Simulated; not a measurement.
How far to go with the k-point mesh: Lu (P-3m1, 2 atoms in the cell)

```yaml
crystal:
  lattice:
    - [1.74125, -3.01593, 0.00000]
    - [1.74125, 3.01593, 0.00000]
    - [0.00000, 0.00000, 5.52225]
  atoms:
    - { symbol: Lu, position: [0.33333, 0.66667, 0.25905] }
    - { symbol: Lu, position: [0.66667, 0.33333, 0.75000] }
```

Computed with PBE (plane waves, PAW).

Base settings: basis.ecutwfc = 30.9 Ry; kpoints.mp_grid.grid = 11 11 6; hamiltonian.xc = pbe; hamiltonian.pseudopotentials = {kind: paw} (the program's default PAW files); scf.occupations.method = gaussian; scf.occupations.width = 0.0073 Ry.

The second cell is the first with its lattice scaled by 0.98.

Only quantities that move along the ladder and can be compared are tabulated.

The count of work is k-points × plane waves × bands × iterations; it is no time. Core times come from one kind of shared machine, to one figure; runs under 30 s give none.

The starting cell has typed, rounded lattice constants, without a prior relaxation at this level. Its lattice was rescaled by up to half a per cent. One atom was moved a little off its site on purpose. The program's pressure includes its estimate of the finite-basis (Pulay) stress.

```csv
kpoints.mp_grid.grid,free energy less the last step's (meV/atom),energy of the compressed cell less the first (meV/atom),pressure (GPa),largest difference of a force vector from the last step's (eV/Å),count of work / last,core time / last (rough)
2 2 1,-532.53,-93.13,-9.31,0.043,0.00075,–
2 2 2,-462.20,-52.59,-5.94,0.005,0.0015,–
3 3 2,77.20,11.85,-0.29,0.032,0.0025,–
4 4 2,6.92,29.33,1.08,0.057,0.0030,–
4 4 3,19.39,27.35,1.04,0.007,0.0030,–
5 5 3,27.76,21.87,0.58,0.018,0.0051,–
6 6 3,-0.12,12.51,-0.30,0.011,0.0072,–
6 6 4,-10.44,18.49,0.17,0.012,0.0090,–
7 7 4,-5.62,17.37,0.06,0.016,0.012,–
8 8 4,-2.06,18.56,0.19,0.001,0.015,–
9 9 5,0.05,18.83,0.27,0.003,0.021,–
10 10 6,-0.01,17.16,0.12,0.005,0.030,–
11 11 6,-0.83,17.53,0.14,0.000,0.035,–
12 12 7,-0.21,18.73,0.23,0.000,0.047,–
13 13 7,0.45,18.60,0.23,0.001,0.053,–
14 14 8,-0.30,18.06,0.20,0.000,0.071,–
16 16 9,-0.08,18.30,0.20,0.000,0.088,–
17 17 10,-0.04,18.25,0.20,0.000,0.12,–
19 19 11,-0.06,18.22,0.20,0.000,0.16,–
21 21 12,0.00,18.25,0.20,0.001,0.22,0.2
24 24 13,-0.03,18.20,0.20,0.000,0.30,0.3
26 26 14,0.00,18.24,0.20,0.000,0.38,0.4
29 29 16,-0.01,18.23,0.20,0.000,0.53,0.5
32 32 18,0.00,18.23,0.20,0.000,0.72,0.7
36 36 20,0.00,18.23,0.20,0.000,1.0,1
```

Coarsest kpoints.mp_grid.grid that holds the forces within 0.02 eV/Å of the last step, with all finer ones: 4 4 3, at 0.0030 of the last step's count of work; the step before is off by 0.057 eV/Å.

Coarsest kpoints.mp_grid.grid that holds the energy of the compressed cell less the first within 1 meV/atom of the last step, with all finer ones: 11 11 6, at 0.035 of the last step's count of work; the step before is off by 1.1 meV/atom.

Coarsest kpoints.mp_grid.grid that holds the free energy within 5 meV/atom of the last step, with all finer ones: 8 8 4, at 0.015 of the last step's count of work; the step before is off by 5.6 meV/atom.

Keys are those of the program.
